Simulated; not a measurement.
# In(As,Sb): In8As5Sb3

A 32-atom cell of In(As,Sb) started in the zinc blende structure, site fractions As 0.625, Sb 0.375, short-range order -0.07 among the nearest mixed sites (0 is random, a negative value favours unlike neighbours), space group Cm at the end.

The mixing enthalpy is taken against the end members in the zinc blende type, relaxed in the same cell and mesh.

The numbers are results of PBE (plane waves to 420 eV, PAW), not measurements. Scalar-relativistic, without spin–orbit coupling; with elements this heavy it can move edges by tenths of an eV. Its k-point mesh 3×3×3, Fermi–Dirac width 0.01 eV.

```
Quantity                                                                                               Result
----------------------------------------------------------  -------------------------------------------------
volume per atom                                                                                      32.07 Å³
As–In bonds (within 1.22 times the sum of covalent radii)        2.700 Å on average, from 2.670 to 2.727 (40)
In–Sb bonds (within 1.22 times the sum of covalent radii)        2.843 Å on average, from 2.811 to 2.874 (24)
mixing enthalpy per site of the mixed sublattice                                                       28 meV
departure of the mean lattice parameter from Vegard's line  under 0.15 %, inside the noise of the relaxations
PBE gap over the mesh and listed points off it                                            closed or nearly so
```

```yaml
crystal:
  lattice:
    - [-6.35807, 6.35807, 6.35639]
    - [6.35707, -6.35707, 6.35440]
    - [6.34964, 6.34865, -6.35539]
  atoms:
    - { symbol: In, position: [0.01033, 0.25116, 0.74999] }
    - { symbol: In, position: [0.98766, 0.49025, 0.50368] }
    - { symbol: In, position: [0.99807, 0.74891, 0.25000] }
    - { symbol: In, position: [0.24813, 0.00933, 0.76223] }
    - { symbol: In, position: [0.00237, 0.01635, 0.00376] }
    - { symbol: In, position: [0.24861, 0.26259, 0.49624] }
    - { symbol: In, position: [0.26351, 0.49897, 0.25000] }
    - { symbol: In, position: [0.51034, 0.75117, 0.75001] }
    - { symbol: In, position: [0.26400, 0.74860, 0.01178] }
    - { symbol: In, position: [0.50222, 0.98682, 0.48822] }
    - { symbol: In, position: [0.49660, 0.24872, 0.25000] }
    - { symbol: In, position: [0.73590, 0.49710, 0.73777] }
    - { symbol: In, position: [0.49154, 0.48937, 0.98827] }
    - { symbol: In, position: [0.75327, 0.75110, 0.51173] }
    - { symbol: In, position: [0.75123, 0.01090, 0.25000] }
    - { symbol: In, position: [0.73398, 0.23657, 0.99632] }
    - { symbol: As, position: [0.25409, 0.49615, 0.99991] }
    - { symbol: Sb, position: [0.25281, 0.75005, 0.75244] }
    - { symbol: Sb, position: [0.25521, 0.00777, 0.50438] }
    - { symbol: As, position: [0.49609, 0.25019, 0.00378] }
    - { symbol: As, position: [0.25326, 0.25324, 0.25000] }
    - { symbol: As, position: [0.49574, 0.50034, 0.74609] }
    - { symbol: As, position: [0.50418, 0.74624, 0.50009] }
    - { symbol: As, position: [0.74996, 0.99999, 0.99984] }
    - { symbol: As, position: [0.50398, 0.00357, 0.25000] }
    - { symbol: Sb, position: [0.75036, 0.24760, 0.74756] }
    - { symbol: As, position: [0.74231, 0.49641, 0.49622] }
    - { symbol: Sb, position: [0.00083, 0.75339, 0.99562] }
    - { symbol: Sb, position: [0.74328, 0.75031, 0.25000] }
    - { symbol: As, position: [0.99965, 0.00425, 0.75391] }
    - { symbol: As, position: [0.00011, 0.25015, 0.50016] }
    - { symbol: Sb, position: [0.00037, 0.49244, 0.25000] }
```
